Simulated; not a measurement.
We look at the energy change on adding Cs to slab B from Cs (bcc). Reaction: cell B + Cs (bcc) → cell A. The sign is products less reactants.

Cell A: a slab of Au (fcc, Fm-3m) cut along (111), 13 atoms, hexagonal cell of 5.09 Å (22.5 Å²), symmetry P31m, 10.3 Å thick under 16 Å of vacuum, in-plane vectors held at the crystal's; planes from bottom to top: Au3 × 4 | Cs, its two faces unlike (dipole correction applied); added, foreign or displaced atoms, above the top plane: Cs bound to 3 Au at 3.48 Å; against B it holds Cs more, on a cell with three atoms a plane; spin state with PBE: run without spin, k-point mesh 11×11×1.
```
CELL_PARAMETERS angstrom
      5.09268     0.00000     0.00000
      2.54634     4.41039     0.00000
      0.00000     0.00000    26.56745
ATOMIC_POSITIONS crystal
  Au 0.99972 0.00000 0.30102
  Au 0.33333 0.00000 0.39184
  Au 0.00190 0.33144 0.48201
  Au 0.99411 0.00000 0.57485
  Au 0.33333 0.33361 0.30102
  Au 0.66667 0.33333 0.39241
  Au 0.33333 0.66856 0.48201
  Au 0.33333 0.33922 0.57485
  Au 0.66694 0.66639 0.30102
  Au 0.00000 0.66667 0.39241
  Au 0.66477 0.00000 0.48201
  Au 0.67255 0.66078 0.57485
  Cs 0.33333 0.00000 0.68856
```

Cell B: a slab of Au (fcc, Fm-3m) cut along (111), 12 atoms, hexagonal cell of 5.09 Å (22.5 Å²), symmetry P-3m1, 7.2 Å thick under 16 Å of vacuum, in-plane vectors held at the crystal's; planes from bottom to top: Au3 × 4; all atoms within 0.5 Å of the crystal's sites, so no reconstruction; spin state with PBE: run without spin, k-point mesh 11×11×1.
```yaml
crystal:
  lattice:
    - [5.09268, 0.00000, 0.00000]
    - [2.54634, 4.41039, 0.00000]
    - [0.00000, 0.00000, 23.20214]
  atoms:
    - { symbol: Au, position: [0.00000, 0.00000, 0.34421] }
    - { symbol: Au, position: [0.33333, 0.00000, 0.44871] }
    - { symbol: Au, position: [0.00000, 0.33333, 0.55129] }
    - { symbol: Au, position: [0.00000, 0.00000, 0.65579] }
    - { symbol: Au, position: [0.33333, 0.33333, 0.34421] }
    - { symbol: Au, position: [0.66667, 0.33333, 0.44871] }
    - { symbol: Au, position: [0.33333, 0.66667, 0.55129] }
    - { symbol: Au, position: [0.33333, 0.33333, 0.65579] }
    - { symbol: Au, position: [0.66667, 0.66667, 0.34421] }
    - { symbol: Au, position: [0.00000, 0.66667, 0.44871] }
    - { symbol: Au, position: [0.66667, 0.00000, 0.55129] }
    - { symbol: Au, position: [0.66667, 0.66667, 0.65579] }
```

Reference: Cs (bcc, Im-3m), 1 atom in the cell, k-point mesh 14×14×14 on the run's own vectors. Conventional cell: a = b = c = 6.153 Å, α = β = γ = 90.00°.

Computed with an electronic-structure code (plane waves, PAW), its PAW set soft_1, cutoff 420 eV, 500 eV for r2SCAN. The structures are at rest with PBE, within the held lattices; other levels are single points on them. Neutral cells; Fermi-Dirac smearing of at most 0.10 eV in the solids, energies taken to zero width. The lattices are those relaxed with PBE, so at other levels the solids can be strained, which adds to the spread. A dispersion term (D3(BJ), or D4 for r2SCAN) was computed beside these levels and is taken off wherever the name lacks it. No zero-point or thermal terms. The structures are the rest points that the relaxations reached, not proven lowest. Spin-orbit coupling is left out. No correction for cell size. Cell A has symmetry P31m and got no random move, so less symmetric positions, which may lie lower, weren't tried.

What is the computed value (r2SCAN)?

-1.29 eV, for cell B + Cs (bcc) → cell A.

What do the other levels give, and how wide is the spread?


```tsv
Level	value (eV)	less r2SCAN
PBE	-1.09	0.20
```

The levels span 0.20 eV, from r2SCAN (-1.29) to PBE (-1.09).

The program is a quantum-chemistry and plane-wave code.
